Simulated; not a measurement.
Sn on the Si site (Sn_Si) in metastable Si (P6_3/mmc) (start: the Si site; 96-site cell, 2×2×2 shifted sampling), host crystal and elements as references (Δμ(Si) = 0.011 eV, Δμ(Sn) = 0.00 eV; Sn taken from its element, since no compound that bounds it was computed at this level; only phases computed here count, gases as isolated molecules at 0 K). All values below come from PBE, PAW (plane waves to 420 eV). In charge state 0 (not spin-polarised) the formation energy is 0.61 eV. The crystal has 4.89 × 10^22 Si sites per cm³. Reference phases: silicon, beta tin.

Question: Estimate the equilibrium concentration at 1300 K in the dilute limit, leaving out vibrational entropy and degeneracy.

Answer: kT = 0.1120 eV; c = N exp(−E_f / kT) = 4.89 × 10^22 × exp(−5.4) ≈ 2 × 10^20 cm^-3. An error of 0.2 eV in E_f moves this by a factor of 6.
